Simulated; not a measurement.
A periodic model of amorphous Ti₂₀Al₁₈C₁₂: The frame is taken from the quench, at a set temperature of 300 K (mean kinetic temperature of the stretch 343 K), run with the CHGNet potential and a short-range wall. The volume is set by the preparation, not predicted. It is a model cell: composition and starting density were chosen by hand, and all elements were melted together. Levels lie close to the Fermi energy in this frame, and no moments were tried. The stretch lasted under a few ps.

```xyz
50
Lattice="8.8806 0.0000 0.0000 0.0000 8.8806 0.0000 0.0000 0.0000 8.8806" Properties=species:S:1:pos:R:3 pbc="T T T"
Ti     1.3201     0.5653     6.9941
Ti     7.2473     2.1664     2.9115
Ti     3.1950     5.2999     4.4032
Ti     7.2085     5.6300     2.5903
Ti     3.3025     1.9474     0.5126
Ti     2.3206     5.0731     7.9023
Ti     4.9218     3.8870     7.8957
Ti     6.2072     5.6779     5.3049
Ti     6.5068     1.3819     8.5518
Ti     7.9314     2.0499     6.0211
Ti     4.7924     3.7857     2.1783
Ti     2.4053     3.0546     6.0513
Ti     0.9644     1.3880     3.9435
Ti     1.5639     4.0707     2.0662
Ti     7.5455     8.4633     4.1047
Ti     5.3778     2.8231     5.1444
Ti     7.9729     8.1570     7.3666
Ti     3.7346     6.0911     1.4093
Ti     0.0380     4.4229     4.5048
Ti     0.4791     0.9459     0.9258
Al     6.5189     5.9649     8.7530
Al     7.2771     8.1161     1.4101
Al     5.7453     8.7419     5.9358
Al     0.6320     7.0619     5.6495
Al     7.4070     3.6515     0.7377
Al     5.0483     1.1032     2.4357
Al     3.1539     2.3947     3.4873
Al     4.8430     8.2211     0.0463
Al     0.9901     6.7554     3.0370
Al     0.8083     3.0613     8.2368
Al     4.9876     7.5433     3.4939
Al     4.0286     1.2698     7.0822
Al     4.2681     6.5592     6.9274
Al     8.3154     5.0294     7.0560
Al     3.0520     8.5025     5.1402
Al     2.1569     7.8357     8.8215
Al     2.8231     8.6887     2.3467
Al     0.1217     6.2193     0.4113
C      6.3845     1.1879     4.6568
C      7.0608     3.9126     5.8461
C      8.1644     6.3674     4.2348
C      5.6785     2.3661     1.0993
C      8.3729     3.9101     2.6009
C      8.5599     1.3026     8.0121
C      8.4286     0.5026     2.5198
C      3.3407     4.2303     0.6793
C      4.0096     4.6180     6.1936
C      0.1123     0.2037     5.4358
C      1.8059     3.5174     4.1090
C      5.1574     5.5894     3.3491
```

Computed with PBE, scalar-relativistic without spin-orbit coupling (plane waves to 420 eV, PAW). Sampling: one k-point at (1/4, 1/4, 1/4); Fermi-Dirac width 0.1 eV; no spin polarisation. One k-point is coarse where levels lie close to the Fermi energy, as here: forces can move by some tenths of an eV/Å on a denser mesh.

What static pressure (without the ions' kinetic part) does the frame have on this sampling and cutoff?

2.85 GPa

Which atoms bear the largest forces, and how large is the r.m.s. force component?

Al27 (1.97 eV/Å along [0.87, -0.48, -0.14]), C39 (1.81 eV/Å along [0.10, 0.74, -0.66]), Ti1 (1.75 eV/Å along [0.34, 0.93, -0.13]), Ti5 (1.59 eV/Å along [-0.42, 0.77, 0.48]), C42 (1.55 eV/Å along [0.36, 0.93, 0.00]), Ti13 (1.54 eV/Å along [-0.76, -0.60, 0.25]), Al21 (1.44 eV/Å along [-0.94, 0.30, -0.13]), Ti17 (1.44 eV/Å along [-0.02, -0.16, 0.99]). The r.m.s. component is 0.61 eV/Å.
